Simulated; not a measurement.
## Migration barriers: interstitial P in zinc-blende BP, charge state -1

Consider interstitial P in zinc-blende BP, charge state -1. All values below come from PBE, PAW (plane waves to 420 eV).

Settings: 64 host sites, the relaxed PBE lattice, a 2×2×2 k-point mesh shifted by half a step, smearing 0.01 eV, spin-restricted, no image-charge correction. Energies are static. The charge state is imposed; whether it is stable for some Fermi level was not computed. Sites that were not tried may lie lower.

Barriers: single points on a 3×3×3 k-point mesh shifted by half a step at the bands' geometries.

| Route | Start site over the lowest site run (eV) | Hop (Å) | Forward barrier (eV) | Backward barrier (eV) | Neighbours at the start | Neighbours at the saddle | Saddle order | Forward, on the band's own sampling (eV) |
|---|---|---|---|---|---|---|---|---|
| a direct jump of one P atom (a rearrangement that moves the defect's centre by under 1 Å) | 0.00 | 1.02 | 0.37 | 0.37 | B at 1.87, B at 1.91; P at 2.00 Å | B at 1.85, B at 1.89; P at 1.97 Å | not checked, on a symmetry element | 0.36 |

Paths come from nudged elastic bands with a climbing image.  A band can be held on a symmetry element, so unchecked saddle points there may be too high. A further band (a concerted move, in which P travels most (a rearrangement that moves the defect's centre by under 1 Å), 1.02 Å) gave 0.36 eV forward on its own sampling, 0.36 eV above the lowest site run, but a shoulder points to a second hump between its images, so it is not taken as a result.
